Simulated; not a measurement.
Start of a relaxation of (GaAs)1/(InP)3 zinc blende (110) superlattice on Ge (the substrate's cell is 0.3 % off cubic on its mesh, so the two in-plane strains differ):

```yaml
crystal:
  lattice:
    - [4.07765, 0.00000, 0.00000]
    - [0.00000, 5.75065, 0.00000]
    - [0.00000, 0.00000, 8.51032]
  atoms:
    - { symbol: Ga, position: [0.00000, 0.00000, 0.00000] }
    - { symbol: As, position: [0.50000, 0.25000, 0.00000] }
    - { symbol: In, position: [0.50000, 0.50000, 0.24629] }
    - { symbol: P, position: [0.00000, 0.75000, 0.24629] }
    - { symbol: In, position: [0.00000, 0.00000, 0.50000] }
    - { symbol: P, position: [0.50000, 0.25000, 0.50000] }
    - { symbol: In, position: [0.50000, 0.50000, 0.75371] }
    - { symbol: P, position: [0.00000, 0.75000, 0.75371] }
```

Computed with PBE (plane waves to 420 eV, PAW). Spin–orbit coupling is left out. Its k-point mesh 8×6×4, Fermi–Dirac width 0.01 eV.

Held fixed: cell quantities a, b, angles; free forces relaxed under 0.02 eV/Å.

Problem. What does it relax into, and how much energy is released?

Solution. The energy falls by 0.270 eV, and the end has space group Pmm2, which the start had and the run cannot lower.

```yaml
crystal:
  lattice:
    - [4.07765, 0.00000, 0.00000]
    - [0.00000, 5.75065, 0.00000]
    - [0.00000, 0.00000, 8.48119]
  atoms:
    - { symbol: Ga, position: [0.00000, 0.98315, 0.00000] }
    - { symbol: As, position: [0.50000, 0.22396, 0.00000] }
    - { symbol: In, position: [0.50000, 0.50083, 0.24715] }
    - { symbol: P, position: [0.00000, 0.76381, 0.24016] }
    - { symbol: In, position: [0.00000, 0.00104, 0.50000] }
    - { symbol: P, position: [0.50000, 0.26258, 0.50000] }
    - { symbol: In, position: [0.50000, 0.50083, 0.75285] }
    - { symbol: P, position: [0.00000, 0.76381, 0.75984] }
```
